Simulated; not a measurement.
# The (100) (indexed on the two-atom tetragonal cell) surface of TiAl in its 1x1 cell (cut with top plane Ti, bottom plane Ti), outermost plane spacing 1.41 Å in the ideal cut (one of several cuts of this face), with 1 Ti a cell over the bulk's ratio

These are PBE (plane waves to 420 eV, PAW) values and carry that method's errors.

Slab: 9 atoms, Al4Ti5, 11.3 Å thick at the start; k 13x9x1, smearing 0.1 eV, dipole-corrected; all atoms relaxed; start symmetry kept, larger cells not searched; no spin, no spin-orbit, no U.

```json
{
  "work_function_of_the_top_face": "3.33 eV",
  "energy_released_by_relaxation": "0.094 eV",
  "cost": "about 4 core-minutes (a rough figure)"
}
```
